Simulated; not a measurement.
H on the 1x1 (0001) surface of hexagonal WC (cut with top plane W), one in a 2x1 cell, energies for each (14.8 Å²). Energies are against ½ H2(g), without zero-point or thermal terms; each row is named by its start.

All values below come from PBE (plane waves to 420 eV, PAW).

Slab: 15 atoms, 8.4 Å thick at the start under the adsorbate (thin: gaps and levels are the slab's own); k 6x12x1, smearing 0.1 eV, dipole-corrected; 6 atoms held, the rest relaxed; each run with such symmetry as its start has; no spin, no spin-orbit, no U, no dispersion correction.

A negative adsorption energy means that the adsorbate is more stable on the surface than in its reference. Heights count from the host atoms within 0.3 Å of the top one.

```csv
starting site,E_ads (eV),height (Å),nearest host atom (Å),bonded to,Δ work function (eV),lateral drift (Å)
top W,-0.77,1.01,W 1.97,3 W,-0.56,1.7
over C at depth 1.4 Å,-0.59,1.07,W 2.00,3 W,-0.77,0.0
hollow W-W-W,-0.77,1.01,W 1.97,3 W,-0.55,0.0
bridge W-W (span 2.9 Å),-0.77,1.01,W 1.97,3 W,-0.56,0.8
```
